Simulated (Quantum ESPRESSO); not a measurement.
**Input and output of a self-consistent single point for Zr3N4 (I-43d, 14 atoms in the cell) (Quantum ESPRESSO)**

Level of theory: PBEsol, PseudoDojo standard norm-conserving (PBESOL) pseudopotentials (plane waves; Quantum ESPRESSO).

The input file:

```fortran
&control
 calculation = 'scf'
 prefix = 'zr3n4'
 outdir = './work'
 pseudo_dir = './'
 tprnfor = .true.
 tstress = .true.
/
&system
 ibrav = 3
 celldm(1) = 13.0823245169
 nat = 14
 ntyp = 2
 ecutwfc = 85
 occupations = 'fixed'
 nbnd = 60
/
&electrons
 conv_thr = 1.0d-9
/
ATOMIC_SPECIES
Zr    91.2240  Zr.upf
N     14.0070  N.upf
ATOMIC_POSITIONS angstrom
Zr    0.0000000000    0.8653585000    5.1921510000
Zr    0.0000000000    2.5960755000    1.7307170000
Zr   -0.8653585000    5.1921510000    0.0000000000
Zr   -2.5960755000    1.7307170000    0.0000000000
Zr   -5.1921510000    0.0000000000    0.8653585000
Zr   -1.7307170000    0.0000000000    2.5960755000
N    -2.1818110789    2.1818110789    2.1818110789
N    -0.4510940789    3.0103399211   -0.4510940789
N    -1.2796229211   -1.2796229211    4.7410569211
N    -3.0103399211   -0.4510940789    0.4510940789
N     1.2796229211    4.7410569211    1.2796229211
N    -0.4510940789    0.4510940789    0.4510940789
N    -4.7410569211    1.2796229211   -1.2796229211
N     0.4510940789    0.4510940789    3.0103399211
K_POINTS automatic
4 4 4  0 0 0
```

Output (repeated stretches shortened):

```
     G-vector sticks info
     --------------------
     sticks:   dense  smooth     PW     G-vecs:    dense   smooth      PW
     Sum        3273    3273    909               118415   118415   17309

     bravais-lattice index     =            3
     lattice parameter (alat)  =      13.0823  a.u.
     unit-cell volume          =    1119.5017 (a.u.)^3
     number of atoms/cell      =           14
     number of atomic types    =            2
     number of electrons       =       112.00
     number of Kohn-Sham states=           60
     kinetic-energy cutoff     =      85.0000  Ry
     charge density cutoff     =     340.0000  Ry
     scf convergence threshold =      1.0E-09
     mixing beta               =       0.7000
     number of iterations used =            8  plain     mixing
     Exchange-correlation= PBESOL
                           (   1   4  10   8   0   0   0)

     crystal axes: (cart. coord. in units of alat)
               a(1) = (   0.500000   0.500000   0.500000 )
               a(2) = (  -0.500000   0.500000   0.500000 )
               a(3) = (  -0.500000  -0.500000   0.500000 )

     reciprocal axes: (cart. coord. in units 2 pi/alat)
               b(1) = (  1.000000  0.000000  1.000000 )
               b(2) = ( -1.000000  1.000000  0.000000 )
               b(3) = (  0.000000 -1.000000  1.000000 )

     ./Zr.upf
     Pseudo is Norm-conserving + core correction, Zval = 12.0
     Using radial grid of 1604 points,  6 beta functions with:

     ./N.upf
     Pseudo is Norm-conserving + core correction, Zval =  5.0
     Using radial grid of 1058 points,  4 beta functions with:

     atomic species   valence    mass     pseudopotential
     Zr               12.00    91.22400     Zr( 1.00)
     N                 5.00    14.00700     N ( 1.00)

     24 Sym. Ops. (no inversion) found (21 have fractional translation)

   Cartesian axes

     site n.     atom                  positions (alat units)
         1        Zr     tau(   1) = (   0.0000000   0.1250000   0.7500000  )
         2        Zr     tau(   2) = (   0.0000000   0.3750000   0.2500000  )
         3        Zr     tau(   3) = (  -0.1250000   0.7500000   0.0000000  )
         4        Zr     tau(   4) = (  -0.3750000   0.2500000   0.0000000  )
         5        Zr     tau(   5) = (  -0.7500000   0.0000000   0.1250000  )
         6        Zr     tau(   6) = (  -0.2500000   0.0000000   0.3750000  )
         7        N      tau(   7) = (  -0.3151600   0.3151600   0.3151600  )
         8        N      tau(   8) = (  -0.0651600   0.4348400  -0.0651600  )
         9        N      tau(   9) = (  -0.1848400  -0.1848400   0.6848400  )
        10        N      tau(  10) = (  -0.4348400  -0.0651600   0.0651600  )
        11        N      tau(  11) = (   0.1848400   0.6848400   0.1848400  )
        12        N      tau(  12) = (  -0.0651600   0.0651600   0.0651600  )
        13        N      tau(  13) = (  -0.6848400   0.1848400  -0.1848400  )
        14        N      tau(  14) = (   0.0651600   0.0651600   0.4348400  )

     number of k points=     8
                       cart. coord. in units 2pi/alat
        k(    1) = (   0.0000000   0.0000000   0.0000000), wk =   0.0312500
        k(    2) = (   0.0000000  -0.2500000   0.2500000), wk =   0.3750000
        k(    3) = (   0.0000000   0.5000000  -0.5000000), wk =   0.1875000
        k(    4) = (  -0.2500000   0.7500000  -0.5000000), wk =   0.7500000
        k(    5) = (   0.0000000   0.0000000   0.5000000), wk =   0.1875000
        k(    6) = (   0.0000000   0.7500000  -0.2500000), wk =   0.3750000
        k(    7) = (   0.5000000  -0.5000000   0.5000000), wk =   0.0625000
        k(    8) = (   0.0000000   0.0000000  -1.0000000), wk =   0.0312500

     Dense  grid:   118415 G-vectors     FFT dimensions: (  72,  72,  72)

     Initial potential from superposition of free atoms

     starting charge     111.9869, renormalised to     112.0000

     Self-consistent Calculation

     iteration #  1     ecut=    85.00 Ry     beta= 0.70
     Davidson diagonalization with overlap
     ethr =  1.00E-02,  avg # of iterations =  2.0

     total energy              =    -771.36784514 Ry
     estimated scf accuracy    <       5.20258309 Ry

     iteration #  2     ecut=    85.00 Ry     beta= 0.70
     Davidson diagonalization with overlap
     ethr =  4.65E-03,  avg # of iterations =  5.5

     total energy              =    -771.29302732 Ry
     estimated scf accuracy    <      17.59921803 Ry

     iteration #  3     ecut=    85.00 Ry     beta= 0.70
     Davidson diagonalization with overlap
     ethr =  4.65E-03,  avg # of iterations =  4.5

     total energy              =    -774.11833632 Ry
     estimated scf accuracy    <       0.06710319 Ry

   [... 10 blocks of this kind left out ...]

     iteration # 14     ecut=    85.00 Ry     beta= 0.70
     Davidson diagonalization with overlap
     ethr =  1.05E-11,  avg # of iterations =  3.8

     total energy              =    -774.20757479 Ry
     estimated scf accuracy    <       0.00000020 Ry

     iteration # 15     ecut=    85.00 Ry     beta= 0.70
     Davidson diagonalization with overlap
     ethr =  1.05E-11,  avg # of iterations =  6.0

     End of self-consistent calculation

          k = 0.0000 0.0000 0.0000 ( 14771 PWs)   bands (ev):

   -34.0095 -33.9086 -33.9086 -33.9086 -33.8736 -33.8736 -12.4237 -12.4237
   -12.4237 -12.3415 -12.3415 -12.3415 -12.2965 -11.9487 -11.9487 -11.9487
   -11.9243 -11.9243 -11.7352 -11.7352 -11.7352 -11.7181 -11.7181 -11.7181
    -0.0600   0.9715   2.1909   2.1909   2.1909   2.2719   2.2719   2.2719
     9.3505   9.3505   9.3568   9.3568   9.3568  10.3314  10.3314  10.5225
    11.6226  11.6226  11.6226  12.3074  12.3074  12.3074  12.3635  13.1391
    13.1391  13.1391  13.5437  13.5437  13.5437  14.7796  14.7796  14.7796
    15.4409  15.4409  16.0580  16.0580

          k = 0.0000-0.2500 0.2500 ( 14813 PWs)   bands (ev):

   -33.9929 -33.9190 -33.9105 -33.9100 -33.8767 -33.8737 -12.4588 -12.4500
   -12.3779 -12.3680 -12.2650 -12.2312 -12.1830 -12.0800 -12.0071 -11.9429
   -11.8808 -11.8500 -11.8068 -11.7979 -11.7814 -11.7504 -11.7176 -11.7155
     0.2926   1.1211   1.9278   2.0110   2.1056   2.1323   2.2131   2.2180
     9.0944   9.3708   9.8116   9.9478  10.0516  10.5170  10.5937  10.6495
    11.3711  11.4239  11.6504  12.1934  12.2103  12.2159  12.2524  12.7864
    12.8938  12.9623  13.0227  13.0362  13.5482  13.8758  14.2434  14.5065
    16.0715  16.1632  16.5155  16.6197

   [... 6 blocks of this kind left out ...]

     highest occupied, lowest unoccupied level (ev):    14.7796   15.4409

!    total energy              =    -774.20757483 Ry
     estimated scf accuracy    <          4.2E-10 Ry

     The total energy is the sum of the following terms:
     one-electron contribution =     -34.56194524 Ry
     hartree contribution      =      84.80378186 Ry
     xc contribution           =    -167.59595463 Ry
     ewald contribution        =    -656.85345681 Ry

     convergence has been achieved in  15 iterations

     Forces acting on atoms (cartesian axes, Ry/au):

     atom    1 type  1   force =     0.00000000   -0.00000000    0.00000000
     atom    2 type  1   force =    -0.00000000    0.00000000   -0.00000000
     atom    3 type  1   force =    -0.00000000    0.00000000   -0.00000000
     atom    4 type  1   force =     0.00000000    0.00000000   -0.00000000
     atom    5 type  1   force =     0.00000000    0.00000000    0.00000000
     atom    6 type  1   force =     0.00000000   -0.00000000    0.00000000
     atom    7 type  2   force =     0.00599519   -0.00599519   -0.00599519
     atom    8 type  2   force =     0.00599519    0.00599519    0.00599519
     atom    9 type  2   force =    -0.00599519   -0.00599519    0.00599519
     atom   10 type  2   force =    -0.00599519    0.00599519   -0.00599519
     atom   11 type  2   force =     0.00599519    0.00599519    0.00599519
     atom   12 type  2   force =     0.00599519   -0.00599519   -0.00599519
     atom   13 type  2   force =    -0.00599519    0.00599519   -0.00599519
     atom   14 type  2   force =    -0.00599519   -0.00599519    0.00599519

     Total force =     0.029370     Total SCF correction =     0.000008

          total   stress  (Ry/bohr**3)                   (kbar)     P=     -196.56
  -0.00133616   0.00000000  -0.00000000         -196.56        0.00       -0.00
   0.00000000  -0.00133616   0.00000000            0.00     -196.56        0.00
  -0.00000000   0.00000000  -0.00133616           -0.00        0.00     -196.56

   JOB DONE.
```

The run converged in 15 iterations.

The starting cell comes from a database of computed structures (which also holds hypothetical and non-ambient phases and stackings), without a prior relaxation at this level. Its lattice was rescaled by a random factor within 2.5 % of one. With a pressure of about -20 GPa the cell is away from its equilibrium volume at this level. Another mesh or the band path of this cell gives a smaller gap, so this value is not converged in the mesh.

Cost on one core of a shared machine: roughly 3 min.
